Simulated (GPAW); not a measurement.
Band structure of N2 (P2_13, 8 atoms in the cell).

```
CELL_PARAMETERS angstrom
      5.81510     0.00000     0.00000
      0.00000     5.81510     0.00000
      0.00000     0.00000     5.81510
ATOMIC_POSITIONS crystal
  N  0.06390 0.06390 0.06390
  N  0.43610 0.93610 0.56390
  N  0.56390 0.43610 0.93610
  N  0.93610 0.56390 0.43610
  N  0.95414 0.95414 0.95414
  N  0.54586 0.04586 0.45414
  N  0.45414 0.54586 0.04586
  N  0.04586 0.45414 0.54586
```

Computed with PBE, GPAW PAW datasets PBE (gpaw-data 1.0.1) (plane waves; GPAW).

Settings: mode = pw; ecut = 950 eV; xc = PBE; kpts = 6 6 6; mesh shift (steps) = 0 0 0; occupations.name = fermi-dirac; occupations.width = 0.02 eV; nbands = -8; convergence.density = 1e-05 e/electron; convergence.energy = 1e-05 eV/electron; convergence.bands = -6; symmetry.symmorphic = false; symmetry.tolerance = 0.0005; maxiter = 100.

The starting cell comes from a database of computed structures (which also holds hypothetical and non-ambient phases and stackings), without a prior relaxation at this level.

Problem. Predict the gap along the standard path and the places of the band edges.

Solution. The gap along the path is 7.47 eV, from X to Γ; the smallest direct gap on it is 7.49 eV.

Levels in eV from the top of the valence band on the SCF mesh, bands 17 to 24:
```
point     17     18     19     20    21    22    23    24
-----  -----  -----  -----  -----  ----  ----  ----  ----
Γ      -0.74  -0.02  -0.02  -0.02  7.47  7.47  7.47  8.21
X      -0.27  -0.27   0.00   0.00  7.68  7.68  7.99  7.99
M      -0.16  -0.16  -0.12  -0.12  7.98  7.98  8.00  8.00
R      -0.18  -0.18  -0.18  -0.18  8.00  8.00  8.00  8.00
```
